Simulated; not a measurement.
Start of a relaxation of germanium (0 0 1) on cubic CsPbBr3 (0 0 1) (film strained to the substrate, started from cuts of the bulks and a machine-learned relaxation; slabs Cs3Br7Pb2 and Ge16, which can lie off the formulas), prepared with a machine-learned potential:

```yaml
crystal:
  lattice:
    - [6.00000, 0.00000, 0.00076]
    - [0.00000, 6.00000, 0.02998]
    - [0.50342, -1.36636, 26.97308]
  atoms:
    - { symbol: Cs, position: [0.02140, 0.05202, 0.07048] }
    - { symbol: Br, position: [0.50432, 0.51549, 0.04159] }
    - { symbol: Cs, position: [0.96978, 0.06172, 0.27441] }
    - { symbol: Pb, position: [0.49690, 0.54991, 0.15861] }
    - { symbol: Br, position: [0.99770, 0.56312, 0.15541] }
    - { symbol: Br, position: [0.51223, 0.04943, 0.15538] }
    - { symbol: Br, position: [0.48363, 0.57088, 0.27291] }
    - { symbol: Cs, position: [0.03515, 0.10435, 0.48290] }
    - { symbol: Pb, position: [0.48279, 0.59127, 0.38727] }
    - { symbol: Br, position: [0.98132, 0.60064, 0.39012] }
    - { symbol: Br, position: [0.49623, 0.09136, 0.38525] }
    - { symbol: Br, position: [0.40295, 0.60579, 0.50269] }
    - { symbol: Ge, position: [0.93743, 0.33103, 0.64225] }
    - { symbol: Ge, position: [0.43680, 0.82771, 0.64320] }
    - { symbol: Ge, position: [0.27536, 0.48704, 0.59947] }
    - { symbol: Ge, position: [0.57295, 0.18598, 0.61072] }
    - { symbol: Ge, position: [0.43531, 0.34947, 0.74087] }
    - { symbol: Ge, position: [0.93473, 0.85061, 0.74427] }
    - { symbol: Ge, position: [0.69325, 0.59824, 0.69360] }
    - { symbol: Ge, position: [0.17837, 0.08681, 0.69271] }
    - { symbol: Ge, position: [0.92158, 0.36974, 0.84044] }
    - { symbol: Ge, position: [0.42251, 0.86894, 0.84035] }
    - { symbol: Ge, position: [0.18059, 0.60576, 0.79142] }
    - { symbol: Ge, position: [0.67672, 0.11007, 0.79135] }
    - { symbol: Ge, position: [0.41245, 0.38739, 0.94016] }
    - { symbol: Ge, position: [0.91050, 0.88702, 0.93178] }
    - { symbol: Ge, position: [0.65945, 0.62133, 0.88875] }
    - { symbol: Ge, position: [0.17120, 0.13270, 0.88835] }
```

These are PBE (plane waves to 420 eV, PAW) values and carry that method's errors. Scalar-relativistic, without spin–orbit coupling; the runs are not spin-polarised. Its k-point mesh 4×4×1, Fermi–Dirac width 0.05 eV.

Held fixed: cell quantities a, b, gamma; free forces relaxed under 0.04 eV/Å.

Q: What does it relax into, and how much energy is released?

A: The energy falls by 2.207 eV, and the end has space group P1.

```yaml
crystal:
  lattice:
    - [5.99869, -0.00037, 0.12537]
    - [0.00025, 6.00007, 0.00585]
    - [1.06364, -1.47256, 26.51990]
  atoms:
    - { symbol: Cs, position: [0.09089, 0.94897, 0.06982] }
    - { symbol: Br, position: [0.44416, 0.45822, 0.04328] }
    - { symbol: Cs, position: [0.97568, 0.99349, 0.26912] }
    - { symbol: Pb, position: [0.50881, 0.46931, 0.15554] }
    - { symbol: Br, position: [0.01183, 0.46433, 0.16668] }
    - { symbol: Br, position: [0.54516, 0.96970, 0.16167] }
    - { symbol: Br, position: [0.47395, 0.50210, 0.26991] }
    - { symbol: Cs, position: [0.98402, 0.05018, 0.46833] }
    - { symbol: Pb, position: [0.45135, 0.52881, 0.38381] }
    - { symbol: Br, position: [0.95762, 0.52571, 0.37360] }
    - { symbol: Br, position: [0.48877, 0.02671, 0.37708] }
    - { symbol: Br, position: [0.32412, 0.57221, 0.49644] }
    - { symbol: Ge, position: [0.95386, 0.36904, 0.63620] }
    - { symbol: Ge, position: [0.47745, 0.89190, 0.63784] }
    - { symbol: Ge, position: [0.33877, 0.51087, 0.60179] }
    - { symbol: Ge, position: [0.64564, 0.19496, 0.58172] }
    - { symbol: Ge, position: [0.44300, 0.40469, 0.74098] }
    - { symbol: Ge, position: [0.92966, 0.91683, 0.74670] }
    - { symbol: Ge, position: [0.71621, 0.65368, 0.69098] }
    - { symbol: Ge, position: [0.19305, 0.13420, 0.69102] }
    - { symbol: Ge, position: [0.92574, 0.44049, 0.84914] }
    - { symbol: Ge, position: [0.40130, 0.91889, 0.84941] }
    - { symbol: Ge, position: [0.17544, 0.67019, 0.79273] }
    - { symbol: Ge, position: [0.66798, 0.17603, 0.80003] }
    - { symbol: Ge, position: [0.49797, 0.34146, 0.93748] }
    - { symbol: Ge, position: [0.79134, 0.03734, 0.95902] }
    - { symbol: Ge, position: [0.66039, 0.70657, 0.90247] }
    - { symbol: Ge, position: [0.12944, 0.17895, 0.90392] }
```
